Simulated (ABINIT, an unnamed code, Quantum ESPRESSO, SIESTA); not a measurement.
# Code comparison for MgWF6 (R-3, 8 atoms in the cell)

Self-consistent single point.

```
CELL_PARAMETERS angstrom
      2.56967     1.48360     4.65800
     -2.56967     1.48360     4.65800
      0.00000    -2.96720     4.65800
ATOMIC_POSITIONS crystal
  Mg 0.50000 0.50000 0.50000
  W  0.00000 0.00000 0.00000
  F  0.24539 0.63491 0.86538
  F  0.75461 0.36509 0.13462
  F  0.86538 0.24539 0.63491
  F  0.13462 0.75461 0.36509
  F  0.63491 0.86538 0.24539
  F  0.36509 0.13462 0.75461
```
Moments meant for the start (each program seeds them in its own way; μB, in the order of the atoms Mg W F F F F F F): 0.0 1.0 0.0 0.0 0.0 0.0 0.0 0.0.

All programs got the same cell, k-point mesh and kind of occupations, and the same starting moments (in the unnamed code's words: kpoints.mp_grid.grid = 3 3 3; magnetization.spin_polarized = true; scf.occupations.method = fermi_dirac; scf.occupations.width = 0.01 eV); potentials, basis and cutoffs are each program's usual ones.

```tsv
code	model	pressure (GPa)	largest force (eV/Å)	size of the net moment (μB/atom)	k-points	cutoff
SIESTA	GGA PBEsol, numerical atomic orbitals TZP, PseudoDojo PBEsol standard norm-conserving potentials (rewritten from UPF to PSML)	-0.26	0.126	0.25	14	grid 300 Ry
Quantum ESPRESSO	PBEsol, PseudoDojo standard norm-conserving (PBESOL) pseudopotentials	-1.03	0.391	0.25	6	85 Ry
unnamed code	PBEsol, PAW files made with PBE	-1.44	0.362	0.25	6	default
ABINIT	PBEsol, norm-conserving pseudopotentials (PseudoDojo nc-sr-04 PBEsol standard)	-1.04	0.391	0.25	6	42 Ha
```

The spread over the programs that give each value: largest force within 0.265 eV/Å; size of the net moment within 0.00 μB/atom.

The starting cell comes from a database of computed structures (which also holds hypothetical and non-ambient phases and stackings), without a prior relaxation at this level. On the unnamed code's run: Spin-orbit coupling is off. With one magnetic atom in the cell only a parallel order is possible. Without a gap this mesh is coarse (it stands for a supercell whose shortest vector is 15 Å).

Task: Why do the programs differ, and what cannot be compared?

Result: Differences of this kind can come from the potentials, where these differ, and from what each basis and cutoff leave unconverged. The zero of total energies and Fermi levels follows the potentials and each program's conventions, so they are not compared here. SIESTA uses small atom-centred bases, whose incompleteness enters pressures, forces and empty levels differently from a plane-wave cutoff. The unnamed code's pressure is given at a fixed set of plane waves, as the other plane-wave codes print theirs; with its correction for the finite basis it is -0.74 GPa (the shift shows how far the cutoff is from converged). Site moments depend on each program's spheres or projections; the total moment of the cell does not. The programs reduce the same mesh by symmetry to different extents, which changes the work and not the result. In the force vectors, SIESTA (by 0.312) lies more than 0.08 eV/Å from the median of the plane-wave programs.

The shared mesh is coarse (it stands for a supercell whose shortest vector is 15 Å), so the values are not converged in it.

Left out of this page: GPAW, CP2K and FLEUR (failed or unconverged).

The unnamed code is a program for electronic structure.

Keys are those of the unnamed code.
